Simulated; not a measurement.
# Stacking variants in SnS2

Start from SnS2 in the CdI2 type structure (space group P-3m1, No. 164; a = 3.6694 Å, c = 5.8062 Å; layered, stacked along the Cartesian z axis).

Each stacking is fully relaxed; a/√3 is a third of the long diagonal of a hexagonal layer's cell, and shifts in brackets are in units of the in-plane vectors.

The values are results of PBE-D3(BJ) (plane waves to 420 eV, PAW, spin-orbit coupling left out), not measurements.

Notes on the quantities. energy relative to the base: σ→0; gap character: in this cell's own zone, which can be folded.

```json
[
 {"change": "base", "band gap": "1.27 eV", "energy relative to the base": "0 meV/atom", "volume per atom": "22.57 Å³", "gap character": "–"},
 {"change": "one layer a cell, next layer shifted by a/√3 one way, start R-3m", "band gap": "0.94 eV", "energy relative to the base": "+5 meV/atom", "volume per atom": "22.96 Å³", "gap character": "indirect, Γ–S₀ (40 % along) → F"},
 {"change": "one layer a cell, next layer shifted by a/√3 the other way, start R-3m", "band gap": "1.40 eV", "energy relative to the base": "+30 meV/atom", "volume per atom": "25.40 Å³", "gap character": "indirect, Γ–S₀ (60 % along) → L"},
 {"change": "two layers a cell, second shifted by a/√3 one way, start P-3m1", "band gap": "1.17 eV", "energy relative to the base": "+18 meV/atom", "volume per atom": "24.20 Å³", "gap character": "indirect, K–Γ (53 % along) → L"},
 {"change": "two layers a cell, second turned by 180° and shifted by a/√3 one way, start P6_3mc", "band gap": "1.07 eV", "energy relative to the base": "+1 meV/atom", "volume per atom": "22.63 Å³", "gap character": "indirect, K–Γ (87 % along) → M"},
 {"change": "two layers a cell, second turned by 180° and not shifted, start P6_3/mmc", "band gap": "1.30 eV", "energy relative to the base": "+31 meV/atom", "volume per atom": "25.49 Å³", "gap character": "indirect, k = (0.200, 0.200, 0) in the run's primitive reciprocal basis → M"}
]
```

Whether these cells are dynamically stable was not tested. k-point labels follow each cell's own Brillouin zone.

The program is a first-principles code.
